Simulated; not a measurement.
Structure of molten Zr36O72 (periodic cell): The frame is taken from the liquid, at a set temperature of 3300 K (mean kinetic temperature of the stretch 3276 K), run with the CHGNet potential and a short-range wall. O atoms were pushed apart under 1.9 Å during the dynamics, to hinder bonds among them. The volume is set by the preparation, not predicted. It is a model cell: composition and starting density were chosen by hand, and all elements were melted together. The stretch lasted under a few ps.

```
CELL_PARAMETERS angstrom
     11.32779     0.00000     0.00000
      0.00000    11.32779     0.00000
      0.00000     0.00000    11.32779
ATOMIC_POSITIONS crystal
  Zr 0.70667 0.69666 0.82155
  Zr 0.00323 0.40269 0.78867
  Zr 0.20263 0.64835 0.47194
  Zr 0.17950 0.35187 0.51894
  Zr 0.42447 0.86830 0.53373
  Zr 0.58118 0.59578 0.55261
  Zr 0.63352 0.12074 0.31666
  Zr 0.87276 0.30381 0.07096
  Zr 0.97792 0.68248 0.96940
  Zr 0.15239 0.32710 0.15346
  Zr 0.47214 0.19597 0.62834
  Zr 0.86858 0.44793 0.48432
  Zr 0.18353 0.03322 0.58457
  Zr 0.11675 0.96887 0.05518
  Zr 0.70638 0.94769 0.55826
  Zr 0.34636 0.39476 0.93469
  Zr 0.68055 0.40626 0.31240
  Zr 0.01396 0.12628 0.31495
  Zr 0.67949 0.36667 0.83176
  Zr 0.79089 0.94472 0.10282
  Zr 0.37938 0.43596 0.68519
  Zr 0.58858 0.77719 0.22527
  Zr 0.38053 0.45923 0.28513
  Zr 0.63932 0.57104 0.05521
  Zr 0.29480 0.71635 0.81222
  Zr 0.30893 0.12080 0.91916
  Zr 0.83898 0.75486 0.39153
  Zr 0.94046 0.97408 0.83135
  Zr 0.28593 0.98857 0.31157
  Zr 0.91750 0.18656 0.63070
  Zr 0.46722 0.92438 0.02383
  Zr 0.95915 0.68809 0.66094
  Zr 0.01698 0.57053 0.28613
  Zr 0.58812 0.23226 0.09399
  Zr 0.27446 0.67358 0.10447
  Zr 0.63649 0.00695 0.81475
  O  0.96867 0.66702 0.48271
  O  0.47347 0.09805 0.13064
  O  0.28213 0.30719 0.29656
  O  0.29623 0.45324 0.08803
  O  0.83378 0.55147 0.35113
  O  0.75715 0.40792 0.12442
  O  0.74026 0.14088 0.16193
  O  0.16149 0.09959 0.18008
  O  0.93215 0.61513 0.11559
  O  0.13606 0.04952 0.89628
  O  0.92909 0.03632 0.21353
  O  0.41769 0.59633 0.20904
  O  0.53529 0.89760 0.38456
  O  0.87525 0.82207 0.80581
  O  0.74736 0.01689 0.42337
  O  0.71560 0.24475 0.96197
  O  0.84992 0.35443 0.69850
  O  0.78105 0.05861 0.68276
  O  0.94978 0.58068 0.81664
  O  0.36511 0.33171 0.55553
  O  0.20695 0.46545 0.80054
  O  0.78156 0.28719 0.34478
  O  0.49772 0.07846 0.91406
  O  0.13953 0.75672 0.61790
  O  0.16467 0.81339 0.12158
  O  0.46315 0.50950 0.42830
  O  0.54958 0.47177 0.68883
  O  0.14766 0.60356 0.02586
  O  0.63341 0.94053 0.17460
  O  0.59139 0.85602 0.90574
  O  0.40648 0.74306 0.95913
  O  0.84717 0.82446 0.53557
  O  0.64091 0.22318 0.73133
  O  0.99350 0.36195 0.97013
  O  0.50756 0.38825 0.99542
  O  0.34274 0.88586 0.68126
  O  0.95847 0.18961 0.80066
  O  0.67112 0.61061 0.22974
  O  0.67883 0.84921 0.71159
  O  0.55117 0.70581 0.06364
  O  0.42656 0.69044 0.54376
  O  0.22155 0.26958 0.96229
  O  0.07443 0.42854 0.39179
  O  0.39493 0.56001 0.84439
  O  0.27557 0.81917 0.39022
  O  0.79299 0.64265 0.97655
  O  0.00536 0.99011 0.64419
  O  0.11183 0.22977 0.65331
  O  0.51336 0.34849 0.21687
  O  0.20484 0.59756 0.30868
  O  0.40852 0.28683 0.78129
  O  0.83520 0.82118 0.23118
  O  0.61595 0.52893 0.87355
  O  0.79532 0.01638 0.93803
  O  0.56725 0.18309 0.49322
  O  0.14589 0.16438 0.44731
  O  0.96246 0.88493 0.02327
  O  0.41359 0.87762 0.16999
  O  0.93568 0.27789 0.48525
  O  0.30871 0.95887 0.99203
  O  0.05786 0.45134 0.13426
  O  0.32661 0.07531 0.72517
  O  0.77066 0.61938 0.64514
  O  0.53139 0.00963 0.64245
  O  0.70111 0.40668 0.51422
  O  0.12992 0.99313 0.35400
  O  0.34897 0.03318 0.48062
  O  0.26250 0.52145 0.58079
  O  0.66570 0.70049 0.40420
  O  0.02338 0.49299 0.60076
  O  0.10890 0.72376 0.85686
  O  0.98991 0.25630 0.20050
```

Method: PBE, scalar-relativistic without spin-orbit coupling (plane waves to 420 eV, PAW). Sampling: the zone centre alone; Fermi-Dirac width 0.1 eV; no spin polarisation.

Q: What static pressure (without the ions' kinetic part) does the frame have on this sampling and cutoff?

A: -12.9 kbar

Q: What forces act on the atoms?

A: 
```tsv
atom	Fx	Fy	Fz
Zr1	0.60	0.93	-1.14
Zr2	2.40	-0.02	-0.10
Zr3	1.18	3.64	4.58
Zr4	-2.45	-2.53	-0.06
Zr5	-0.21	0.98	-1.06
Zr6	0.23	-1.66	-2.38
Zr7	1.00	-2.95	3.76
Zr8	0.99	-2.43	0.07
Zr9	1.64	0.53	0.64
Zr10	4.39	-2.33	-0.82
Zr11	0.45	-3.53	1.82
Zr12	2.26	-2.19	5.23
Zr13	-0.08	2.24	1.32
Zr14	0.94	-0.50	1.81
Zr15	-1.55	-1.39	4.83
Zr16	-1.92	3.62	-0.51
Zr17	-2.12	4.02	0.02
Zr18	1.62	1.17	1.86
Zr19	-0.79	-2.46	-3.25
Zr20	3.80	2.04	2.09
Zr21	-1.18	4.18	3.15
Zr22	-1.85	-1.81	4.20
Zr23	-0.35	-2.50	0.74
Zr24	1.17	-2.74	1.45
Zr25	-0.64	-0.67	0.84
Zr26	-0.65	-1.00	-5.12
Zr27	-2.65	-2.74	-2.40
Zr28	1.49	3.12	-1.09
Zr29	1.37	-1.60	-0.23
Zr30	0.41	-1.60	3.09
Zr31	2.78	-1.29	-0.73
Zr32	1.85	0.21	0.43
Zr33	-0.03	-2.51	-4.86
Zr34	-2.17	0.88	-2.82
Zr35	1.06	0.31	0.09
Zr36	0.02	0.38	-1.59
O37	2.51	-1.42	-3.22
O38	1.22	2.12	1.16
O39	-2.14	1.03	-0.36
O40	-0.44	-0.41	1.90
O41	1.54	-0.84	-1.35
O42	-2.38	1.57	1.32
O43	-1.70	0.38	0.62
O44	0.79	0.02	-1.27
O45	1.55	0.03	4.57
O46	-1.53	-0.96	0.58
O47	-2.21	-2.84	-2.55
O48	0.54	3.84	-1.89
O49	0.54	0.61	0.42
O50	-0.13	-3.06	-0.57
O51	1.22	3.72	-6.26
O52	0.56	1.50	-0.51
O53	-0.25	0.95	0.88
O54	0.19	-1.03	-0.08
O55	-0.66	-1.36	-0.79
O56	-1.07	-3.41	-2.10
O57	-0.47	-1.84	-0.55
O58	-0.62	-2.21	-1.36
O59	0.51	0.35	-0.47
O60	-0.76	-1.66	-0.92
O61	0.62	0.76	0.65
O62	2.45	-0.34	0.88
O63	0.69	0.73	-2.13
O64	0.09	0.77	-0.40
O65	0.17	-0.11	-1.00
O66	1.86	0.41	-0.33
O67	-5.70	1.07	-1.77
O68	-0.52	2.99	3.48
O69	-2.04	1.07	0.84
O70	-1.24	0.11	-2.57
O71	2.91	-1.93	0.42
O72	-1.62	-2.99	1.44
O73	-0.75	-0.63	0.45
O74	-0.90	-1.28	-2.50
O75	-0.94	-1.73	0.28
O76	1.62	2.38	1.04
O77	1.29	-0.43	1.31
O78	0.60	-1.21	1.56
O79	-0.66	1.36	-1.08
O80	-1.25	0.44	-1.28
O81	0.77	-0.07	1.35
O82	-2.94	1.58	-1.87
O83	1.61	1.23	0.41
O84	0.42	1.41	-1.27
O85	3.01	-0.85	1.42
O86	-1.10	0.13	-1.84
O87	-0.46	0.64	1.35
O88	-1.02	0.34	-0.67
O89	2.85	2.09	-0.06
O90	-0.78	-0.12	-1.24
O91	1.59	-0.18	-4.85
O92	0.75	1.30	1.92
O93	-0.59	-0.06	-1.67
O94	-1.09	-2.13	4.29
O95	0.06	-0.06	-0.62
O96	-3.44	1.42	-0.49
O97	-1.37	2.80	3.63
O98	-1.78	2.48	0.01
O99	-0.89	0.80	1.28
O100	1.91	-0.40	0.15
O101	-0.70	2.62	-2.24
O102	-1.83	-2.89	1.46
O103	-1.38	0.00	-0.52
O104	-1.56	0.53	-2.20
O105	-0.34	1.19	2.57
O106	-0.64	-0.39	1.55
O107	2.89	1.98	-1.78
O108	-0.41	0.29	-0.44
```
(forces in eV/Å)
